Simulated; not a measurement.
Functionals compared on O on the 1x1 (111) surface of fcc Au (the real clean face reconstructs), one in a 2x2 cell, started at the site 'bridge Au-Au (span 2.9 Å)', in the program (plane waves, PAW). The structure was relaxed with PBE; the other rows are single points on it, each with its references at the same level. Cutoff 420 eV (500 eV for r2SCAN).

Slab: 17 atoms, 7.2 Å thick at the start under the adsorbate (thin: gaps and levels are the slab's own); k 6x6x1, smearing 0.1 eV, dipole-corrected; 8 atoms held, the rest relaxed; symmetry of the start imposed; spin-polarised, no spin-orbit, no U, no dispersion correction. The starting moment vanished. At the end it is bonded to 3 Au. In PBE it is, or lies within 0.03 eV of, the lowest of the starts that converged. These notes are the PBE run's. r2SCAN: The program's check for a lower electronic state was not made. Adsorption energies are against ½ O2(g). A negative adsorption energy means that the adsorbate is more stable on the surface than in its reference.

| functional | adsorption energy (eV) | work function of the top face (eV) | change of the work function (eV) | magnetic moment of the cell (μB) | rough cost of the single point |
|---|---|---|---|---|---|
| PBE | -0.03 | 5.73 | 0.61 | 0.00 | – |
| RPBE | 0.26 | 5.57 | 0.62 | 0.00 | roughly 6 core-minutes |
| r2SCAN | -0.16 | 5.84 | 0.70 | 0.00 | about 17 core-minutes (a rough figure) |

The program is a quantum-chemistry and plane-wave code.
